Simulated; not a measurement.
Reference: GaP (F-43m), PBEsol with spin-orbit coupling, rigid bands (plane waves, PAW); axes and stresses refer to this cell.

```xyz
2
Lattice="0.0000 2.7194 2.7194 2.7194 0.0000 2.7194 2.7194 2.7194 0.0000" Properties=species:S:1:pos:R:3 pbc="T T T"
Ga     0.0000     0.0000     0.0000
P      1.3597     1.3597     1.3597
```

The electron conductivity mass is 0.35 mₑ and the band gap comes out as 1.43 eV. The Seebeck coefficient, n-type 1e19 cm⁻³ is -332 μV/K.

Change: hydrostatic pressure -2 GPa. What happens to electron conductivity mass, band gap, Seebeck coefficient, n-type 1e19 cm⁻³?

electron conductivity mass decreases to 0.32 mₑ; band gap goes up to 1.47 eV; Seebeck coefficient, n-type 1e19 cm⁻³ rises in size to -362 μV/K.

Change: uniaxial stress along [110] of -1 GPa (compression positive). What happens to electron conductivity mass, band gap, Seebeck coefficient, n-type 1e19 cm⁻³?

electron conductivity mass moves little, to 0.35 mₑ; band gap shrinks to 1.37 eV; Seebeck coefficient, n-type 1e19 cm⁻³ drops in size to -310 μV/K.

Change: uniaxial stress along [110] of -2 GPa (compression positive). What happens to electron conductivity mass, band gap, Seebeck coefficient, n-type 1e19 cm⁻³?

electron conductivity mass moves little, to 0.35 mₑ; band gap falls to 1.30 eV; Seebeck coefficient, n-type 1e19 cm⁻³ falls in size to -273 μV/K.

Change: uniaxial stress along [110] of 1 GPa (compression positive). What happens to electron conductivity mass, band gap, Seebeck coefficient, n-type 1e19 cm⁻³?

electron conductivity mass moves little, to 0.34 mₑ; band gap shrinks to 1.37 eV; Seebeck coefficient, n-type 1e19 cm⁻³ drops in size to -318 μV/K.

Change: uniaxial stress along [111] of -1 GPa (compression positive). What happens to electron conductivity mass, band gap, Seebeck coefficient, n-type 1e19 cm⁻³?

electron conductivity mass moves little, to 0.35 mₑ; band gap moves little, to 1.41 eV; Seebeck coefficient, n-type 1e19 cm⁻³ moves little, to -337 μV/K.

Change: uniaxial stress along [111] of 1 GPa (compression positive). What happens to electron conductivity mass, band gap, Seebeck coefficient, n-type 1e19 cm⁻³?

electron conductivity mass moves little, to 0.35 mₑ; band gap moves little, to 1.39 eV; Seebeck coefficient, n-type 1e19 cm⁻³ moves little, to -335 μV/K.

Masses are for dilute carriers at 300 K, harmonic means over directions unless an axis is named. Seebeck coefficients are for the stated density at 300 K, with one relaxation time for all states and whether or not that doping can be reached. Stresses and pressures are the targets of the relaxation.  The structure type is held under load, also where the real crystal would transform.
